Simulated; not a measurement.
HgS in the zinc blende type, held in plane at the (111) lattices named and relaxed along the normal. Left out are strains over 5 % and unequal in-plane strains.

Methods: PBE (plane waves to 420 eV, PAW); PBE with spin-orbit coupling (plane waves to 420 eV, PAW); HSE06 (plane waves to 420 eV, PAW); HSE06 with spin-orbit coupling (plane waves to 420 eV, PAW). Geometries and values that name no level are of the first. Values not marked SOC have no spin–orbit coupling. HSE06 ran on meshes of its own (6×6×2); its edges and gaps are taken over the mesh and over extra points off it, mostly where PBE has its edges.

```json
[
 {"in-plane lattice of": "ZnSe", "in-plane strain (%)": "-4.320", "strain along the normal (%)": "3.85"},
 {"in-plane lattice of": "Ge", "in-plane strain (%)": "-3.820", "strain along the normal (%)": "3.37"},
 {"in-plane lattice of": "CdS", "in-plane strain (%)": "-1.080", "strain along the normal (%)": "0.93"},
 {"in-plane lattice of": "MgSe", "in-plane strain (%)": "0.06000", "strain along the normal (%)": "-0.08"},
 {"in-plane lattice of": "ZnTe", "in-plane strain (%)": "3.140", "strain along the normal (%)": "withheld"},
 {"in-plane lattice of": "CdSe", "in-plane strain (%)": "3.410", "strain along the normal (%)": "-2.56"},
 {"in-plane lattice of": "GaSb", "in-plane strain (%)": "3.730", "strain along the normal (%)": "-2.77"},
 {"in-plane lattice of": "HgSe", "in-plane strain (%)": "4.490", "strain along the normal (%)": "-3.31"}
]
```

Question: Fit y = a + b x to the rows shown by least squares, with x the second column and y the third, and predict the withheld row.

Answer: The fit gives a = 0.205 and b = -0.811, with a root-mean-square miss of 0.132 on the rows shown. At x = 3.140 it predicts -2.34; the run gives -2.40, a miss of +0.06.
